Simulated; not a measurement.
Surface energy of the (11-22) surface of hcp Os in its 1x1 cell, outermost plane spacing 1.16 Å in the ideal cut, worked from total energies, which count from the potentials' own zero.

Level of theory: PBE (plane waves to 420 eV, PAW).

Model: 20-atom slab, 10.5 Å thick at the start (thin: gaps and levels are the slab's own), 8x7x1 mesh, Fermi-Dirac 0.1 eV, dipole correction, all atoms relaxed; start symmetry kept, larger cells not searched; no spin, no spin-orbit, no U.

```json
[
 {"quantity": "slab, Os20", "value": "-227679.2832 eV"},
 {"quantity": "bulk cell, Os2, on the slab's in-plane mesh", "value": "-22769.0960 eV"},
 {"quantity": "area of one face", "value": "24.547 Å²"}
]
```

What surface energy follows, as the mean over the slab's two faces?

the slab holds N = 10 bulk cells, so E(slab) − N·E(bulk) = 11.677 eV. Divided by 2A = 49.09 Å² this is 237.8 meV/Å², and with 1 eV/Å² = 16.02 J/m², γ = 3.81 J/m².
